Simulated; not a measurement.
A geometry from early in the relaxation of a constructed model of the (0001) surface of hcp Ru, a layer of Au in place of the third plane (bottom of the slab: a bare face, its two planes held).

```yaml
crystal:
  lattice:
    - [2.72140, 0.00000, 0.00000]
    - [-1.36070, 2.35680, 0.00000]
    - [0.00000, 0.00000, 27.00000]
  atoms:
    - { symbol: Ru, position: [0.66667, 0.33333, 0.30347] }
    - { symbol: Ru, position: [0.33333, 0.66667, 0.38297] }
    - { symbol: Ru, position: [0.66667, 0.33333, 0.46247] }
    - { symbol: Au, position: [0.33333, 0.66667, 0.53975] }
    - { symbol: Ru, position: [0.66667, 0.33333, 0.61703] }
    - { symbol: Ru, position: [0.33333, 0.66667, 0.69653] }
```

Model: 6-atom slab, 10.6 Å thick at the start with caps and adatoms (thin: gaps and levels are the slab's own), 16x16x1 mesh, Fermi-Dirac 0.1 eV, dipole correction, one frame; symmetry of the start imposed; no spin, no spin-orbit, no U.

Task: Which of the free atoms feel forces over three tenths of the largest in PBE, and what are they? Held atoms (counted from 1): 1, 2.

Result: 

```tsv
atom	Fx (eV/Å)	Fy	Fz
Ru5	0.00	0.00	4.06
Ru3	0.00	0.00	-3.62
```
